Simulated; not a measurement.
Start from Lu in the hcp (Mg type) structure (space group P6_3/mmc, No. 194; relaxed with 0.1 eV smearing).

```xyz
2
Lattice="3.4432 0.0000 0.0000 -1.7216 2.9819 0.0000 0.0000 0.0000 5.3669" Properties=species:S:1:pos:R:3 pbc="T T T"
Lu     1.7216     0.9940     4.0251
Lu     0.0000     1.9879     1.3417
```

Cartesian axes are those of the cell as printed.

All numbers come from plane-wave PAW DFT at the PBEsol level (unnamed code 420 eV), no SOC.

Modification: the cell is compressed by 2.00 % along x with no lateral relaxation; the atoms relax in the strained cell.

Question: Predict the stress tensor and what it implies for the stiffness.

Answer: Stress of the strained cell less that of the base (GPa, compression positive):
```
    2.1     0.0     0.0
    0.0     0.6     0.0
    0.0     0.0     0.5
```

Then −Δσ_ii/ε with ε = -0.0200 gives secant stiffness values (nonlinear terms included at this strain): C11 ≈ 103 GPa, C12 ≈ 29 GPa and C13 ≈ 25 GPa.

No phonon test of stability was made.
